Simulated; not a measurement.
Native point defects in metastable zinc-blende AlN, N-rich limit (Δμ(Al) = -2.69 eV, Δμ(N) = 0.00 eV), Fermi level 3.00 eV above the valence-band maximum.

Computed with PBE, PAW (plane waves to 420 eV). Cell and caveats: 64-site cell; 2×2×2 shifted k-points; host gap 3.31 eV; charged states image-corrected; corrections pass 1 eV, so highly charged states may be off by several tenths; flagged in the runs: for some of the defects a doubtful potential alignment, a strain field that reaches the edge of the cell.

```
defect                                         charge  E_f at the VBM (eV)
---------------------------------------------  ------  -------------------
N interstitial (split pair with N)                 +2                 3.15
N interstitial (split pair with N)                 +1                 3.34
N interstitial (split pair with N)                  0                 4.90
N interstitial (split pair with N)                 −1                 7.06
Al interstitial [void with 4N nearest]             +3                 1.96
```

Question: Which of these defects is cheapest at this Fermi level, each in its lowest charge state (E_f = E_f(VBM) + q E_F)?

Answer: N interstitial (split pair with N): q = −1, 7.06 + (−1)(3.0) = 4.06 eV; Al interstitial [void with 4N nearest]: q = +3, 1.96 + (+3)(3.0) = 10.96 eV. Not listed: Al vacancy, N vacancy, N vacancy (broken-bond start). The cheapest of those listed is the N interstitial, which forms a split pair with a lattice N whether it starts in the void or as a pair.
